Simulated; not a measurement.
Base system: HfO₂ in the fluorite structure (space group Fm-3m, No. 225; a = 5.098 Å).

The other end (x = 1) is ZrO2 in the fluorite structure (space group Fm-3m, No. 225): 11.16 Å³/atom, gap 3.32 eV; this end may not be an ambient phase.

The values are results of Kohn–Sham DFT with the PBE functional, run with PAW and 420 eV plane waves, no spin-orbit coupling, earlier PAW set, not measurements.

Base values:

```
Property           Result
---------------  --------
Volume per atom  11.04 Å³
```

One thing is altered: Zr replaces 75.0 % of the Hf, ordered in a cell of 12 atoms (starting symmetry Pmmm) and fully relaxed.

Tabulated Pauling electronegativity and covalent radius: Hf 1.30, 1.75 Å; Zr 1.33, 1.75 Å.

Starting cell:

```xyz
12
Lattice="0.0000 -2.5557 -2.5557 -5.1114 0.0000 0.0000 0.0000 5.1114 -5.1114" Properties=species:S:1:pos:R:3 pbc="T T T"
Zr     0.0000     0.0000     0.0000
Hf    -2.5557     2.5557    -5.1114
Zr     0.0000     2.5557    -2.5557
Zr    -2.5557     0.0000    -2.5557
O     -3.8336     3.8336    -6.3893
O     -1.2779     3.8336    -3.8336
O     -3.8336     1.2779    -3.8336
O     -1.2779     1.2779    -1.2779
O     -1.2779     3.8336    -6.3893
O     -3.8336     3.8336    -3.8336
O     -1.2779     1.2779    -3.8336
O     -3.8336     1.2779    -1.2779
```

Problem. How does this affect the volume per atom?

Solution. The volume per atom rises by 0.09 Å³, from 11.04 Å³ to 11.13 Å³.

Problem. What happens to the gap character?

Solution. The gap is direct at X in the base and indirect, X → Γ, in the ordered cell's own zone. One of the cubic X points folds onto Γ in this cell, so the labels alone don't show that a band edge has moved.

These are small ordered cells, not random alloys; other orderings at the same x differ. Spin-orbit coupling, missing from the scalar runs, can matter with Hf. Whether these cells are dynamically stable was not tested. This is not the structure that HfO2 has at room temperature and ambient pressure. This is not the structure that ZrO2 has at room temperature and ambient pressure. k-point labels follow each cell's own Brillouin zone.
